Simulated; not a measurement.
Levels about the gap of amorphous Si18O26C12H24 (80 atoms in a cell of 1209 Å³, 1.50 g/cm³; zone centre alone, so wide bands show as single levels with stretches between that a denser mesh fills), at the geometry that PBE relaxed, where it gives 0.0 GPa on a denser mesh. The participation number counts the atoms over which a state spreads; weights are charges in smoothed Voronoi cells. The levels come from a single point, so bond lengths are those of that geometry. Method of the levels: PBE, scalar-relativistic without spin-orbit coupling. Sampling: the zone centre alone; Fermi-Dirac width 0.02 eV; no spin polarisation. At PBE the levels at both edges of the gap are localised (band-tail or defect states), and of the levels listed only the empty one at +2.79 eV spreads over most of the atoms.

The cell was made by melting and quenching with the CHGNet potential and then relaxed with DFT. O atoms were pushed apart under 1.9 Å during the dynamics, to hinder bonds among them. The hot cell started wider than the set density and was brought back towards it in steps. It is the lowest in DFT energy of 2 quenches. It is a model cell: composition and starting density were chosen by hand, and all elements were melted together. No dispersion term was used. Its density started from a set value of 1.50 and ended at 1.50 g/cm³. The simulated quench (nominally 340 K/ps over its main leg) is rapid and tends to freeze in more defects than a deposited or slowly cooled glass has. A cell of this size samples the disorder only roughly. Volume and shape were free in the relaxation.

| E - E(highest filled), eV | filling | participation number | largest on | weight C | weight Si | weight O | weight H |
|---|---|---|---|---|---|---|---|
| -2.07 | filled | 11.3 | C, 4 neighbours | 0.23 | 0.38 | 0.21 | 0.17 |
| -1.57 | filled | 12.7 | C, 3 neighbours | 0.55 | 0.14 | 0.26 | 0.05 |
| -1.51 | filled | 12.6 | C, 3 neighbours | 0.59 | 0.12 | 0.22 | 0.07 |
| -1.03 | filled | 4.8 | C, 3 neighbours | 0.60 | 0.18 | 0.14 | 0.08 |
| -0.58 | filled | 3.4 | Si, 2 neighbours | 0.10 | 0.60 | 0.05 | 0.25 |
| -0.50 | filled | 4.7 | C, 3 neighbours | 0.58 | 0.15 | 0.25 | 0.02 |
| 0.00 | filled | 5.2 | Si, 3 neighbours | 0.10 | 0.54 | 0.16 | 0.21 |
| 1.12 | empty | 3.1 | C, 2 neighbours | 0.51 | 0.08 | 0.38 | 0.02 |
| 1.39 | empty | 4.0 | C, 2 neighbours | 0.62 | 0.07 | 0.27 | 0.04 |
| 1.67 | empty | 7.2 | Si, 3 neighbours | 0.19 | 0.46 | 0.12 | 0.24 |
| 1.78 | empty | 13.2 | Si, 2 neighbours | 0.14 | 0.43 | 0.14 | 0.29 |
| 1.97 | empty | 6.0 | C, 2 neighbours | 0.47 | 0.16 | 0.28 | 0.09 |
| 2.35 | empty | 12.7 | C, 3 neighbours | 0.44 | 0.24 | 0.14 | 0.17 |
| 2.79 | empty | 54.3 | C, 3 neighbours | 0.17 | 0.23 | 0.33 | 0.27 |

Most localised among these is the empty level at +1.12 eV, on a C atom, which has 2 neighbours (O 1.15 Å, Si 1.95 Å).
